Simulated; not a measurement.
Consider the formation energy of MgSe (wurtzite, P6₃mc) from the elements. Reaction: Se (P3₁21) + Mg (hcp) → MgSe (wurtzite). The sign is products less reactants. The value is per atom of the solid.

MgSe (wurtzite, P6₃mc), 4 atoms in the cell, strained: lattice held at the given values; this is a cell whose start was taken from, or built on, an entry of a structure database, and that this text hasn't matched to a measured one, k-point mesh 8×8×5 on the run's own vectors.
```yaml
crystal:
  lattice:
    - [4.22147, 0.00000, 0.00000]
    - [-2.11073, 3.65590, 0.00000]
    - [0.00000, 0.00000, 6.81672]
  atoms:
    - { symbol: Mg, position: [0.66667, 0.33333, 0.49831] }
    - { symbol: Mg, position: [0.33333, 0.66667, 0.99831] }
    - { symbol: Se, position: [0.66667, 0.33333, 0.87669] }
    - { symbol: Se, position: [0.33333, 0.66667, 0.37669] }
```

Se (P3₁21), 3 atoms in the cell, k-point mesh 12×12×8 on the run's own vectors. Conventional cell: a = b = 4.0658 Å, c = 5.1300 Å, α = β = 90.00°, γ = 120.00°.

Mg (hcp, P6₃/mmc), 2 atoms in the cell, k-point mesh 24×24×12 on the run's own vectors. Conventional cell: a = b = 3.137 Å, c = 5.101 Å, α = β = 90.00°, γ = 120.00°.

All numbers come from an electronic-structure code, plane waves with PAW, its PAW set soft_1, cutoff 420 eV, 500 eV for r2SCAN. The structures are at rest with PBE+D3(BJ), within the held lattices; other levels are single points on them. HSE06 runs on coarser k-point meshes, mended by the PBE difference between the two meshes. Some cells are metallic or hold partly filled levels, where a hybrid on a coarse mesh is less sure. Neutral cells; Fermi-Dirac smearing of at most 0.10 eV in the solids, energies taken to zero width. The lattices are those relaxed with PBE+D3(BJ) or held as stated, so at other levels the solids can be strained, which adds to the spread. A dispersion term (D3(BJ), or D4 for r2SCAN) was computed beside these levels and is taken off wherever the name lacks it. Space groups of crystals are read within 0.01 Å. Static lattices, no vibrational contributions.

Q: What value does r2SCAN+D4 give?

A: -1.49 eV/atom, for Se (P3₁21) + Mg (hcp) → MgSe (wurtzite).

Q: What do the other levels give, and how wide is the spread?

A: 
```
Functional  value (eV/atom)  less r2SCAN+D4
----------  ---------------  --------------
PBE                   -1.28            0.21
PBE+D3(BJ)            -1.23            0.26
HSE06                 -1.46            0.03
```

The levels shown span 0.26 eV/atom, from r2SCAN+D4 (-1.49) to PBE+D3(BJ) (-1.23).
